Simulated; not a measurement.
The reference is PbTiO3 (space group P4mm, No. 99; a = 3.8419 Å, c = 4.4871 Å).

Level of theory: r2SCAN, PAW, 500 eV (spin-orbit coupling left out).

Before the change:

```
Item                            Value
----------------------------  -------
Gap between the host's bands  2.15 eV
```

Now apply this change: hole doping at 1.0×10^22 cm⁻³ (0.662 per cell), with a uniform compensating background at fixed cell and a 300 K Fermi–Dirac width.

Problem. What does the calculation give for the gap between the host's bands, Fermi level from band edge and largest internal atomic displacement after the change?

Solution. The gap between the host's bands decreases by 0.16 eV, from 2.15 eV to 1.99 eV; the Fermi level relative to the doped band's edge (positive inside the band; to 0.05 eV) amounts to +0.90 eV; the largest internal atomic displacement comes out as 0.071 Å.

Charged cell with a jellium background: band edges are those of the host's band count, energies are not comparable with the neutral cell, and many-body gap narrowing is missing. With Pb present, leaving out spin-orbit coupling can change the band edges. Whether these cells are dynamically stable was not tested. The final runs are not spin-polarised.
